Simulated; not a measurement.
**A self-consistent single point of KCl (Fm-3m, 2 atoms in the cell) with the unnamed code**

Method of the run: LDA (PW92), PAW files made with PBE (plane waves; the unnamed code).

Input as run:

Unnamed-code input:
```yaml
# KCl
crystal:
  lattice:
    - [0.000000, 3.148782, 3.148782]
    - [3.148782, 0.000000, 3.148782]
    - [3.148782, 3.148782, 0.000000]
  atoms:
    - { symbol: K, position: [0.000000, 0.000000, 0.000000] }
    - { symbol: Cl, position: [0.500000, 0.500000, 0.500000] }
kpoints:
  mp_grid: { grid: [9, 9, 9] }
hamiltonian:
  xc: lda
  pseudopotentials: { paw: { folder: ./paw }, kind: paw }
scf:
  occupations: { method: gaussian, width: 0.0037 Ry }
output:
  forces: true
  eigenvalues: true
  stress: true
```

The program printed (abridged):

```
WARN basis.ecutwfc = 420 eV, the default
WARN dft: RAYON_NUM_THREADS=1 ignored (pool sized by the plan → 1); use --threads N
Pseudopotentials: kind: paw
Pseudopotential: K, paw, valence charge 9
Pseudopotential: Cl, paw, valence charge 7
Crystal: 2 atoms, lattice volume = 62.439 Å³
Basis set: ecut = 420 eV, 1243 PW (Γ)
Bands: 12, of which v1, the nominal top of the filled ones, is band 8 counted from 1 (7 counted from 0)
Symmetry: 48 space group operations
Space group: Fm-3m (ITA 225), of the structure as read, at distance tolerance 4.0e-5 Å
k-points: 35 of 729
PAW frozen core: K, regenerated for the run's functional, and the local potential with it
PAW frozen core: Cl, regenerated for the run's functional, and the local potential with it
Initial density: superposition of atomic densities (chi_scale 0.1, normalization cell, long waves kept (reshape's long-wave potential 0.00 eV rms))
Initial wavefunctions: pseudopotential atomic-orbital guess
Eigensolver: davidson
Functional: x = slater, c = lda
SCF iter   1: F=—  HF=-2545.163458 eV  |F-HF|=—  |Δ(HF+E_count)|=         —  Δρ=4.66e-2  dr2=2.21e0  ethr=3.10e-3  ⟨swp⟩=7.0  Hψ=2962  notcnv=0
all-band conjugate gradients solve this SCF's bands
preconditioner: auto → none
SCF iter   2: F=—  HF=-2544.298852 eV  |F-HF|=—  |Δ(HF+E_count)|=   8.65e-1  Δρ=1.31e-2  dr2=1.60e-1  ethr=3.10e-3  ⟨swp⟩=3.9  Hψ=1301  notcnv=0
SCF iter   3: F=—  HF=-2544.250294 eV  |F-HF|=—  |Δ(HF+E_count)|=   4.86e-2  Δρ=4.10e-3  dr2=1.31e-2  ethr=1.00e-3  ⟨swp⟩=2.3  Hψ=696  notcnv=0
SCF iter   4: F=—  HF=-2544.249110 eV  |F-HF|=—  |Δ(HF+E_count)|=   1.18e-3  Δρ=1.18e-3  dr2=8.27e-4  ethr=8.16e-5  ⟨swp⟩=3.3  Hψ=789  notcnv=0
SCF iter   5: F=—  HF=-2544.249326 eV  |F-HF|=—  |Δ(HF+E_count)|=   2.15e-4  Δρ=8.41e-5  dr2=6.14e-6  ethr=5.17e-6  ⟨swp⟩=2.1  Hψ=687  notcnv=0
SCF iter   6: F=—  HF=-2544.249328 eV  |F-HF|=—  |Δ(HF+E_count)|=   2.70e-6  Δρ=1.94e-5  dr2=2.16e-7  ethr=3.84e-8  ⟨swp⟩=2.0  Hψ=558  notcnv=0
SCF iter   7: F=-2544.249328 eV  HF=-2544.249328 eV  |F-HF|=1.56e-9  |Δ(HF+E_count)|=   7.23e-8  Δρ=2.96e-6  dr2=2.73e-9  ethr=6.25e-10  ⟨swp⟩=7.9  Hψ=2593  notcnv=0
SCF 1 converged in 7 iterations: F = -2544.249328 eV  dr2 = 2.73e-9
SCF converged after 7 iterations
Free energy (F): -2544.249328 eV
Harris-Foulkes:  -2544.249328 eV  (|F-HF|=1.56e-9)
Internal energy: -2544.249328 eV  (E = F + TS)
E sigma→0 (E₀):  -2544.249328 eV
Fermi energy:    2.933989 eV
--- Per-component energies (eV) ---
  E_band       = -134.923901
  E_kinetic    = 407.012597
  E_local      = -832.930785  (includes V_loc(G=0)·N_el)
  E_nonlocal   = 48.269194
  E_hartree    = 279.089636
  E_xc         = -239.656922
  E_vxc        = -280.290940  (∫ρ·V_xc dr)
  E_paw        = -1368.076559  (= ΣΔE_a)
  E_vpaw       = -35.163952  (= ΣTr[D̂ρ^β])
  E_aug_tail   = 0.000112  (compensation charges beyond the density's cutoff)
  E_ewald      = -838.404593
  E_core_change = 0.447992  (= ΣΔE_core)
  E_smearing   = -0.000000  (= −TS)
  E_closure    = 0.000000  (closes the sum)
  Σ components = -2544.249328   (vs F -2544.249328, Δ=0.00e0)
--- Forces (eV/Å), atoms counted from 1 ---
  atom   1  K     -0.00000000     0.00000000    -0.00000000
  atom   2  Cl     0.00000000     0.00000000     0.00000000
  max |Σ_I F_I| component: 6.84e-30 eV/Å
--- Stress (GPa, compression-positive) ---
       -1.988168       0.000000      -0.000000
       -0.000000      -1.988168      -0.000000
        0.000000       0.000000      -1.988168
  P = ⅓ Tr σ = -1.9882 GPa (-19.882 kbar)
  The stress holds the Pulay correction. Without it, at fixed plane waves, as pw.x and ABINIT print it: P = -1.9930 GPa
--- Band table (eV; the first three rows and the last of 35) ---
  k-point 0: bands = ["-26.3189", "-11.4838", "-9.9782", "-9.9782", "-9.9782", "0.5650", "0.5650", "0.5650", "5.3024", "8.6407", "8.6407", "8.6407"]
  k-point 1: bands = ["-26.3175", "-11.5087", "-9.9794", "-9.9794", "-9.9470", "0.3970", "0.5220", "0.5220", "5.6133", "8.5284", "8.7968", "8.7968"]
  k-point 2: bands = ["-26.3141", "-11.5679", "-9.9825", "-9.9825", "-9.8719", "0.0281", "0.4167", "0.4167", "6.3713", "8.3924", "9.2446", "9.2446"]
  k-point 34: bands = ["-26.3040", "-11.4882", "-10.0781", "-10.0751", "-9.8873", "-0.0646", "0.1108", "0.1235", "7.9908", "8.4892", "9.6344", "10.2761"]
```

The run converged in 7 iterations.

The starting cell comes from a database of computed structures (which also holds hypothetical and non-ambient phases and stackings), without a prior relaxation at this level. Its lattice was rescaled by a random factor within 2.5 % of one. The unnamed code's pressure includes its estimate of the finite-basis (Pulay) stress.
